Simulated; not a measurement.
A periodic model of amorphous Zr₂₀O₃₉F₂:

```yaml
crystal:
  lattice:
    - [9.22868, 0.00000, 0.00000]
    - [0.00000, 9.22868, 0.00000]
    - [0.00000, 0.00000, 9.22868]
  atoms:
    - { symbol: Zr, position: [0.10503, 0.46395, 0.05472] }
    - { symbol: Zr, position: [0.78137, 0.38781, 0.76770] }
    - { symbol: Zr, position: [0.77601, 0.99704, 0.29547] }
    - { symbol: Zr, position: [0.29620, 0.48057, 0.36880] }
    - { symbol: Zr, position: [0.78026, 0.76333, 0.56577] }
    - { symbol: Zr, position: [0.77080, 0.30085, 0.09921] }
    - { symbol: Zr, position: [0.36660, 0.69634, 0.71335] }
    - { symbol: Zr, position: [0.13092, 0.81122, 0.16716] }
    - { symbol: Zr, position: [0.53772, 0.17661, 0.56050] }
    - { symbol: Zr, position: [0.10873, 0.93025, 0.54999] }
    - { symbol: Zr, position: [0.44219, 0.66661, 0.08107] }
    - { symbol: Zr, position: [0.00571, 0.71245, 0.81979] }
    - { symbol: Zr, position: [0.27316, 0.04053, 0.86302] }
    - { symbol: Zr, position: [0.19087, 0.34337, 0.68046] }
    - { symbol: Zr, position: [0.43123, 0.34775, 0.94054] }
    - { symbol: Zr, position: [0.27923, 0.13662, 0.22235] }
    - { symbol: Zr, position: [0.78819, 0.64793, 0.19485] }
    - { symbol: Zr, position: [0.45689, 0.83252, 0.40195] }
    - { symbol: Zr, position: [0.65802, 0.94719, 0.90175] }
    - { symbol: Zr, position: [0.89213, 0.38573, 0.42689] }
    - { symbol: O, position: [0.81250, 0.58483, 0.42299] }
    - { symbol: O, position: [0.34008, 0.49267, 0.59422] }
    - { symbol: O, position: [0.91714, 0.84235, 0.21852] }
    - { symbol: O, position: [0.45950, 0.62250, 0.31074] }
    - { symbol: O, position: [0.55082, 0.75137, 0.60804] }
    - { symbol: O, position: [0.91120, 0.44930, 0.20769] }
    - { symbol: O, position: [0.99910, 0.74147, 0.59397] }
    - { symbol: O, position: [0.14835, 0.60363, 0.25437] }
    - { symbol: O, position: [0.73834, 0.06973, 0.07526] }
    - { symbol: O, position: [0.64300, 0.29265, 0.90434] }
    - { symbol: O, position: [0.40905, 0.14121, 0.03798] }
    - { symbol: O, position: [0.44058, 0.88029, 0.86641] }
    - { symbol: O, position: [0.22535, 0.68764, 0.99933] }
    - { symbol: O, position: [0.27437, 0.75798, 0.50721] }
    - { symbol: O, position: [0.34525, 0.45250, 0.11690] }
    - { symbol: O, position: [0.13688, 0.28413, 0.19246] }
    - { symbol: O, position: [0.80981, 0.21721, 0.31060] }
    - { symbol: O, position: [0.15257, 0.99542, 0.03435] }
    - { symbol: O, position: [0.91600, 0.35240, 0.94556] }
    - { symbol: O, position: [0.16065, 0.98388, 0.33941] }
    - { symbol: O, position: [0.11173, 0.52595, 0.78960] }
    - { symbol: O, position: [0.18438, 0.84701, 0.76215] }
    - { symbol: O, position: [0.69501, 0.33562, 0.56525] }
    - { symbol: O, position: [0.68117, 0.79931, 0.35361] }
    - { symbol: O, position: [0.88102, 0.96475, 0.49323] }
    - { symbol: O, position: [0.36559, 0.85578, 0.19689] }
    - { symbol: O, position: [0.64368, 0.76729, 0.05620] }
    - { symbol: O, position: [0.64397, 0.48172, 0.12126] }
    - { symbol: O, position: [0.63234, 0.06085, 0.71076] }
    - { symbol: O, position: [0.39628, 0.24135, 0.73097] }
    - { symbol: O, position: [0.82439, 0.85657, 0.80066] }
    - { symbol: O, position: [0.14473, 0.10940, 0.68342] }
    - { symbol: O, position: [0.95296, 0.65292, 0.02885] }
    - { symbol: O, position: [0.10327, 0.39705, 0.47473] }
    - { symbol: O, position: [0.56665, 0.04110, 0.38085] }
    - { symbol: O, position: [0.20986, 0.30455, 0.90696] }
    - { symbol: O, position: [0.46027, 0.56144, 0.86887] }
    - { symbol: O, position: [0.37443, 0.26582, 0.38315] }
    - { symbol: O, position: [0.80930, 0.59066, 0.73205] }
    - { symbol: F, position: [0.37039, 0.00168, 0.56186] }
    - { symbol: F, position: [0.94675, 0.29046, 0.65478] }
```

Methods: PBE, scalar-relativistic without spin-orbit coupling; r2SCAN, scalar-relativistic without spin-orbit coupling; HSE06, scalar-relativistic without spin-orbit coupling. Neutral PBE cell, which sets geometry, pressure and energy: sampling: a 2×2×2 Γ-centred mesh; Fermi-Dirac width 0.02 eV; no spin polarisation. Exact exchange is cut at the faces of this 9 Å cell, which leaves hybrid gaps a finite-size error.

It comes from a melt-quench run on a machine-learned potential (CHGNet), relaxed afterwards by DFT. O and F atoms were pushed apart during the dynamics, to hinder bonds among them. The hot cell started wider than the set density and was brought back towards it in steps. It is the lowest in DFT energy of 2 quenches. It is a model cell: composition and starting density were chosen by hand, and all elements were melted together. No dispersion term was used. Cooling ran many orders faster than in experiment, which tends to leave more defects and strain. One small periodic cell is one sample of the glass; other quenches scatter about these values. The volume was held where the preparation left it. Cycles of charging lowered its energy after that relaxation.

Q: Give the pressure and the spacing of the highest filled and lowest empty levels.

A: 
```json
{
 "Pressure on a 2×2×2 Γ-centred mesh": "0.48 GPa",
 "Largest force and stress component on that mesh (the relaxation ran on the zone centre alone)": "0.10 eV/Å and 1.7 GPa",
 "Level gap on a 2×2×2 Γ-centred mesh (PBE)": "3.58 eV",
 "Level gap at the zone centre (PBE)": "3.70 eV",
 "Level gap at the zone centre (r2SCAN)": "4.16 eV",
 "Level gap at the zone centre (HSE06)": "5.24 eV",
 "Distance between the nearest levels spread over more than a fifth of the atoms or a third of the atoms of their main element (six at least) (PBE, zone centre)": "3.89 eV"
}
```

Q: At PBE and the zone centre, how localised are the states just below and above the Fermi level (participation number: the atoms over which a state spreads)?

A: The highest filled state is spread over 8.3 atoms' worth, largest on O28, with weights by element (charge in smoothed Voronoi cells) O 0.94, Zr 0.05, F 0.01. The lowest empty state is spread over 14.2 atoms' worth, largest on Zr15, with weights by element (charge in smoothed Voronoi cells) Zr 0.63, O 0.36, F 0.01.

At PBE the levels at the filled edge of the gap are localised (band-tail or defect states).

Bonds are counted up to Zr-Zr 3.41 Å, Zr-O 2.98 Å, Zr-F 2.55 Å, O-O 1.58 Å, O-F 1.48 Å, F-F 1.37 Å. Two cations that share two anions don't count as bonded, nor two that share one unless they lie closer than Zr-Zr 3.32 Å.

Added carriers, by PBE, scalar-relativistic without spin-orbit coupling on the zone centre alone. Charged cells keep the cell fixed and stand in a uniform background, with no image correction, at a width of 0.01 eV; where the count is odd the moment is locked at 1 μB, unless the neutral cell bore moments. Each starts from the undistorted neutral geometry alone. PBE's self-interaction favours spread-out carriers, so it can miss traps that a hybrid finds.

Q: What happens at PBE when the cell takes an extra electron and the atoms relax?

A: Relaxation lowers the charged cell by 0.25 eV. The largest moves are O56 0.20 Å, Zr15 0.12 Å, O57 0.12 Å, O50 0.10 Å. The level that holds the added charge spreads over 8.1 atoms' worth, most on Zr15 (weight 0.28): a partly localised carrier. No bond crosses its cut-off with a change of over 0.15 Å (metal-metal contacts aside). Made neutral again at that geometry, the cell lies +0.47 eV from the neutral start.

Q: What happens at PBE when the cell takes a hole and the atoms relax?

A: Relaxation lowers the charged cell by 0.23 eV. The largest moves are O33 0.21 Å, Zr8 0.15 Å, O28 0.11 Å, O54 0.11 Å. The level that was emptied spreads over 3.6 atoms' worth, most on O28 (weight 0.40): a localised (trapped) carrier, which neighbours of that atom can share. Bonds broken: Zr7-O33. Made neutral again at that geometry, the cell lies +0.78 eV from the neutral start.
